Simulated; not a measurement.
## BN, thickness series

Take BN in the zinc blende structure (space group F-43m, No. 216; a = 3.6057 Å) as the base. Axes: x, y, z lie along the cube axes.

Free-standing slabs (2 atom(s) a layer) normal to [110] with 15 Å of vacuum; in-plane cell held at bulk.

Computed with PBEsol (plane waves to 420 eV, PAW, no spin-orbit coupling).

Notes on the quantities. excess energy per area of both faces: slab less bulk energy over the cell's area: twice a surface energy; layer's space group: with vacuum.

```tsv
change	excess energy per area of both faces	smallest direct gap	layer's space group	gap character	band gap
base	–	8.81 eV	–	–	4.30 eV
1 layer	–	3.27 eV	–	indirect, X → U	2.96 eV
2 layers	3.26 J/m²	5.10 eV	Pmn2_1 (No. 31)	indirect, k = (0.077, 0.222, 0) in the run's primitive reciprocal basis → Γ–X (88 % along)	4.34 eV
3 layers	6.81 J/m²	0.59 eV	Pmm2 (No. 25)	indirect, Z → X	0.40 eV
4 layers	6.11 J/m²	3.23 eV	Pmn2_1 (No. 31)	indirect, Γ → k = (0.462, 0, 0) in the run's primitive reciprocal basis	2.45 eV
5 layers	6.35 J/m²	2.51 eV	Pmm2 (No. 25)	indirect, U → X	2.14 eV
6 layers	6.29 J/m²	3.00 eV	Pmn2_1 (No. 31)	indirect, Γ → X	2.37 eV
7 layers	6.31 J/m²	2.64 eV	Pmm2 (No. 25)	indirect, Γ → X	2.22 eV
```

The excess energy carries the mismatch between the slab's and the bulk's meshes. No phonon test of stability was made. k-point labels follow each cell's own Brillouin zone.

The program is a code for electronic structure.
